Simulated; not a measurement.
Band offset of CaS/CaSe (110) on CaS by the potential line-up, from a (110) superlattice of 7 layers of CaS and 7 of CaSe (both in the rock salt type), in-plane lattice that of CaS; the cell holds Ca14S7Se7. Offsets are the edge of CaSe less that of CaS.

Methods: PBE (plane waves to 420 eV, PAW); HSE06 (plane waves to 420 eV, PAW). Geometries and values that name no level are of the first. Scalar-relativistic, without spin–orbit coupling; PBE gaps are too small against experiment. Its k-point mesh 6×4×1, Fermi–Dirac width 0.01 eV. HSE06 ran on meshes of its own (5×4×5); its edges and gaps are taken over the mesh and over extra points off it, mostly where PBE has its edges.

```
quantity (eV)                                          CaS   CaSe
---------------------------------------------------  -----  -----
valence edge over the bulk's mean potential (HSE06)  2.030  2.163
conduction edge over the same (HSE06)                5.464  4.791
```

In the superlattice the mean electrostatic potential energy in CaSe lies +0.717 eV against that in CaS (PBE).

Problem. Work out the offsets.

Solution. Valence: 2.163 − (2.030) + (+0.717) = +0.85 eV. Conduction: 4.791 − (5.464) + (+0.717) = +0.04 eV.
